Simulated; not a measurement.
Worked calculations on one periodic cell of amorphous germanium oxide (Ge₂₀O₄₀): Ge20O40, 60 atoms, volume 998.3 Å³, made by a melt-quench on the CHGNet potential and relaxed with DFT. O atoms were pushed apart under 1.9 Å during the dynamics, to hinder bonds among them. It is a model cell: composition and starting density were chosen by hand, and all elements were melted together. Cycles of charging were run to anneal it. Method: PBE, scalar-relativistic without spin-orbit coupling (plane waves to 420 eV, PAW). Sampling: a 2×2×2 Γ-centred mesh; Fermi-Dirac width 0.02 eV; no spin polarisation. Its volume was relaxed, its shape was free, and it stands at a mean pressure of 0.0 GPa with stress components up to 0.0 GPa; the relaxation ran on the zone centre alone. Its density went from a set 3.51 to 3.48 g/cm³. The cell is small and was quenched far faster than a real film, so it is one sample of the glass.

Total energies at the same level (extrapolated to zero smearing): the glass cell -108588.611 eV at 0.0 GPa; quartz-type GeO2, relaxed, -16289.0375 eV for 9 atoms.

Question: How much energy would crystallisation to that phase release at 0 K?

Answer: Per atom: -108588.611/60 − (-16289.0375/9) = -1809.8102 − (-1809.8931) = +0.0829 eV. A formula unit has 3 atoms, so this is 3 × 0.0829 = 0.249 eV, or 24 kJ/mol (1 eV = 96.485 kJ/mol). Read it as an upper bound for a slowly cooled glass; no measured value is set beside it.

Question: Count formal charges (Ge +4, O -2). What does the count lead one to expect at the Fermi level, and what does the calculation give?

Answer: 20 × (+4) + 40 × (-2) = 0. The charges balance, so the anion-derived valence states can be full and a gap can open. On this mesh the highest filled and lowest empty level lie 2.35 eV apart, the PBE gap of this cell, with a localised state at one edge or both.

Four energies for an added electron at PBE on the zone centre alone (charged cells in a uniform background, spin-polarised): neutral at the neutral geometry -108588.448 eV; charged at the neutral geometry -108583.784 eV; charged and relaxed -108583.816 eV; neutral at the charged geometry -108588.415 eV.

Question: Find the two relaxation energies and their sum, the reorganisation energy.

Answer: On charging: -108583.784 − (-108583.816) = 0.032 eV. On discharging: -108588.415 − (-108588.448) = 0.033 eV. The sum is 0.065 eV. The carrier's level spreads over 56 of the 60 atoms' worth, more than a fifth of the atoms or a third of the atoms of its main element (six at least), and the sum is small, so it counts as a band carrier, whose relaxation energy shrinks as the cell grows. PBE's self-interaction favours spread-out carriers, so a hybrid can localise more.

The cell was scaled and its atoms relaxed again at each volume (the zone centre alone): 998.3 Å³, 0.02 GPa; 1028.2 Å³, -0.92 GPa; 1058.2 Å³, -1.85 GPa.

Question: Estimate the bulk modulus over this range from B = −dP/d ln V.

Answer: Between the ends: −(-1.85 − 0.02) / ln(1058.2/998.3) = 32 GPa, a mean over the range at 0 K with the atoms relaxed.
